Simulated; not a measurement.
Take BeTe in the zinc blende structure (space group F-43m, No. 216; a = 5.664 Å) as the base. Axes: x, y, z lie along the cube axes.

Computed with PBE, PAW, 420 eV (no spin-orbit coupling).

For the base:

- Smallest direct gap: 3.64 eV

The change: uniaxial strain ε_zz = +2.50 %, all other strain components held at zero; the atoms relax in the strained cell.

Task: What happens to the smallest direct gap?

Result: The smallest direct gap decreases by 0.16 eV, from 3.64 eV to 3.48 eV.

Task: What does the calculation give for the stress after the change?

Result: The stress (xx, yy, zz, yz, xz, xy; compression positive) comes out as (-0.82, -0.82, -2.33, 0.00, 0.00, 0.00) GPa.

Task: Estimate the effect on the energy relative to the base.

Result: The energy grows by 4.2 meV/atom.

Spin-orbit coupling, missing from the scalar runs, can matter with Te. Stability against distortions was not tested.
